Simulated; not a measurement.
Here is the system:

End structure of the (0001) surface of TiB2 in its 1x1 cell (cut with top plane Ti, bottom plane 2 B), outermost plane spacing 1.61 Å in the ideal cut:

```xyz
9
Lattice="3.0322 0.0000 0.0000 -1.5161 2.6260 0.0000 0.0000 0.0000 24.5000" Properties=species:S:1:pos:R:3 pbc="T T T"
B      0.0000     1.7507     8.2846
B      1.5161     0.8753     8.2846
Ti     0.0000     0.0000     9.7822
B      0.0000     1.7507    11.4366
B      1.5161     0.8753    11.4366
Ti     0.0000     0.0000    13.0536
B      0.0000     1.7507    14.6746
B      1.5161     0.8753    14.6746
Ti     0.0000     0.0000    16.2054
```

Slab: 9 atoms, B6Ti3, 8.1 Å thick at the start (thin: gaps and levels are the slab's own); k 14x14x1, smearing 0.1 eV, dipole-corrected; all atoms relaxed; held to the start's symmetry, so lower structures may exist; no spin, no spin-orbit, no U.

Problem. What is the computed surface energy (mean of two unlike faces) (PBE)?

Solution. 4.16 J/m²

Problem. Give the work function of the top face at the level PBE.

Solution. 4.64 eV
